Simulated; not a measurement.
The parent structure is HgSe in the zinc blende structure (space group F-43m, No. 216; a = 6.260 Å). Axes: x, y, z lie along the cube axes.

Computed with plane-wave PAW DFT at the PBE level (unnamed code 420 eV), spin-orbit coupling left out.

Base values:

The band gap is zero.

Modification: a free-standing slab of 7 layers (14 atoms, 2 a layer) is cut normal to [110], with 15 Å of vacuum and the in-plane cell held at bulk.

### Question
Estimate the effect on the gap character, excess energy per area of both faces, band gap, valence-band top at Γ and change of the spacing d23 from its bulk value of 2.213 Å.

### Answer
The gap character amounts to direct at Γ; the excess energy per area of both faces (slab less bulk energy over the cell's area: twice a surface energy) is 0.3 J/m² (uncertain by up to 0.08 J/m²); the band gap changes from zero to 0.14 eV; the valence-band top at Γ (three highest levels, from the VBM) is 0.00, -0.11, -0.25 eV; the change of the spacing d23 from its bulk value of 2.213 Å amounts to +4.0 %.

The excess energy carries the mismatch between the slab's and the bulk's meshes. Spin-orbit coupling, missing from the scalar runs, can matter with Hg. Stability against distortions was not tested. All final runs are without spin polarisation. A zero or small gap of HgSe can be the functional's error rather than a property of the material. k-point labels follow each cell's own Brillouin zone.
